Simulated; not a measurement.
Band structure of Ce₂SeN₂ (P-3m1, 5 atoms in the cell).

```
CELL_PARAMETERS angstrom
      3.97696     0.00000     0.00000
     -1.98848     3.44415     0.00000
      0.00000     0.00000     7.06833
ATOMIC_POSITIONS crystal
  Ce 0.66667 0.33333 0.70310
  Ce 0.33333 0.66667 0.29690
  Se 0.00000 0.00000 0.00000
  N  0.66667 0.33333 0.37570
  N  0.33333 0.66667 0.62430
```

Level of theory: LDA (PW92), PAW files made with PBE (plane waves).

Settings: kpoints.mp_grid.grid = 5 5 3; hamiltonian.xc = lda; hamiltonian.pseudopotentials = {kind: paw} (the program's default PAW files); scf.occupations.method = fermi_dirac; scf.occupations.width = 0.0037 Ry; kpoints.band_path.npoints = 8.

The starting cell comes from a database of computed structures (which also holds hypothetical and non-ambient phases and stackings), without a prior relaxation at this level. Its lattice was rescaled by a random factor within 2.5 % of one. Spin-orbit coupling is off. Ce is formally 4+ here, with an empty 4f shell; the 4f states are treated without U or exact exchange, which can misplace them. Spin-orbit terms, which matter for f shells, are left out.

These are the values that this program gave, and no reference.

**Question.** Predict the gap along the standard path and the places of the band edges.

**Answer.** The gap along the path is 0.83 eV, from K to Γ; the smallest direct gap on it is 0.86 eV.

Levels in eV from the top of the valence band on the path, bands 22 to 29:
```csv
point,22,23,24,25,26,27,28,29
Γ,-1.99,-0.28,-0.28,-0.03,0.83,1.16,1.16,1.19
M,-0.78,-0.67,-0.64,-0.59,1.02,1.06,1.10,1.22
K,-1.69,-1.21,-1.21,0.00,1.06,1.11,1.11,1.11
A,-1.51,-0.71,-0.18,-0.18,1.00,1.06,1.17,1.17
L,-1.09,-1.01,-0.52,-0.30,1.05,1.06,1.10,1.22
H,-1.22,-0.57,-0.57,-0.01,1.07,1.10,1.10,1.17
```

Keys are those of the program.
